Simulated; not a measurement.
Consider this model of amorphous B₃₂N₃₂Ru.

```xyz
65
Lattice="8.7513 0.0000 0.0000 0.0000 8.7513 0.0000 0.0000 0.0000 8.7513" Properties=species:S:1:pos:R:3 pbc="T T T"
B      3.5515     3.9013     7.5024
B      5.2204     2.8235     3.1860
B      6.7074     5.4667     6.5159
B      7.4509     7.4187     5.1549
B      8.6722     0.2995     3.7187
B      8.0317     6.9756     2.7550
B      7.1790     0.6837     7.1331
B      2.7350     7.7051     5.8216
B      2.0380     5.6079     7.0929
B      7.7519     3.9002     1.0469
B      1.5196     1.0540     6.2840
B      3.9715     3.0322     5.2383
B      3.5365     5.5114     4.9395
B      1.6635     7.9639     8.0411
B      5.6848     0.4576     2.1776
B      7.1066     1.1429     5.3023
B      5.9734     5.5757     4.1040
B      6.5429     4.7276     2.4682
B      6.1612     6.8115     1.4058
B      7.6258     8.2775     0.6345
B      1.5049     2.9565     6.5068
B      4.7336     3.9316     1.0640
B      0.7209     3.5747     1.9335
B      1.5032     1.9812     3.6953
B      5.8687     3.0640     6.7779
B      0.5498     1.0619     8.3821
B      7.4004     2.0628     2.7329
B      3.0669     3.7302     3.1538
B      0.6254     6.1081     0.6002
B      4.1683     0.7034     4.1398
B      4.3133     7.5525     3.9145
B      1.0663     8.6374     1.6885
N      6.6094     1.8516     6.4743
N      0.2522     4.7370     1.0435
N      7.7765     1.4029     4.0395
N      6.8564     6.1136     5.2827
N      1.6449     2.0114     5.1705
N      0.9130     1.9258     7.2985
N      3.4776     8.3363     4.8133
N      0.0800     7.3801     1.5031
N      1.7140     3.2208     2.8750
N      4.7208     8.6399     3.0464
N      6.7966     6.1653     2.6444
N      8.2611     2.7563     1.7973
N      8.2439     7.6838     3.9452
N      2.1236     4.1300     7.1352
N      1.5573     0.2288     0.3658
N      4.5775     6.1796     4.1593
N      1.9067     8.4831     6.6957
N      4.3872     3.1102     6.6381
N      4.1459     4.5266     8.6641
N      7.2742     8.5562     5.9841
N      6.5652     4.2682     7.0955
N      1.0901     0.6471     2.9393
N      1.4629     6.4910     8.2128
N      2.7577     6.2473     5.9838
N      4.5102     2.0493     4.3262
N      3.3250     4.1287     4.5677
N      4.1524     3.5026     2.2584
N      6.1450     4.0971     3.6339
N      6.3778     8.2559     1.3075
N      6.3114     4.2690     1.0476
N      7.9622     0.4844     8.3778
N      6.0368     1.8455     2.3252
Ru     5.7373     5.7642     8.4833
```

Calculation: PBE, scalar-relativistic without spin-orbit coupling (plane waves to 420 eV, PAW). In the spin-polarised cell the level spacing at the Fermi energy can part levels of unlike spin.

Preparation: random packing, a CHGNet melt and quench, and a DFT relaxation. N atoms were pushed apart under 1.9 Å during the dynamics, to hinder bonds among them. The hot cell started wider than the set density and was brought back towards it in steps. It is the lowest in DFT energy of 2 quenches. It is a model cell: composition and starting density were chosen by hand, and all elements were melted together. No dispersion term was used. Its density started from a set value of 2.22 and ended at 2.22 g/cm³. The quench (nominally 870 K/ps over its main leg) was far faster than any real one, so the model tends to hold more defects than a real film. A cell of this size samples the disorder only roughly. The volume was held where the preparation left it, at a PBE pressure of 0.1 GPa. Stress components on the final sampling reach 3.1 GPa.

Cut-offs for bonds: B-B 1.97 Å, B-N 1.90 Å, B-Ru 2.53 Å, N-N 1.70 Å, N-Ru 2.39 Å, Ru-Ru 3.21 Å. Two cations that share two anions don't count as bonded, nor two that share one unless they lie closer than B-B 1.80 Å, B-Ru 2.46 Å, Ru-Ru 3.12 Å.

### Question
Give the coordination numbers, mean bond lengths and angles.

### Answer

The mean coordination of B by anions is 3.00 (2 with 2, 28 with 3, 2 with 4); 2 close contacts or bonds to cations besides. The mean coordination of N is 3.09 (29 with 3, 3 with 4), the mean coordination of Ru by anions is 3.00 (1 with 3); 2 close contacts or bonds to cations besides and the mean B-N bond comes out as 1.481 Å (spread 0.069 Å, 96 counted). The mean N-Ru bond is 2.100 Å (spread 0.075 Å, 3 counted). The mean B-Ru close contact is 2.117 Å (spread 0.097 Å, 2 counted) and the bond angle at B is mean 118.1°, spread 11.7°. The bond angle at N is mean 115.9°, spread 19.4° and the bond angle at Ru comes out as mean 96.5°, spread 30.6°. The angles count close contacts between B and Ru as well as bonds to N.

### Question
Which atoms depart from the most common coordination of their element?

### Answer
B2 has 4 (N64 1.54 Å, N57 1.55 Å, N59 1.57 Å, N60 1.64 Å); B17 has 4 (N48 1.52 Å, N60 1.56 Å, N36 1.57 Å, N43 1.78 Å); N40 has 4 (B6 1.54 Å, B32 1.61 Å, B29 1.65 Å, B20 1.74 Å); N43 has 4 (B18 1.47 Å, B6 1.48 Å, B19 1.53 Å, B17 1.78 Å); N62 has 4 (B10 1.49 Å, B18 1.51 Å, B22 1.61 Å, Ru65 2.07 Å). B3 and B19 have only 2 anions each, with Ru65 as a third neighbour in close contact.

### Question
List the pairs of like atoms that count as bonded by the rules above.

### Answer
There are none by these rules.
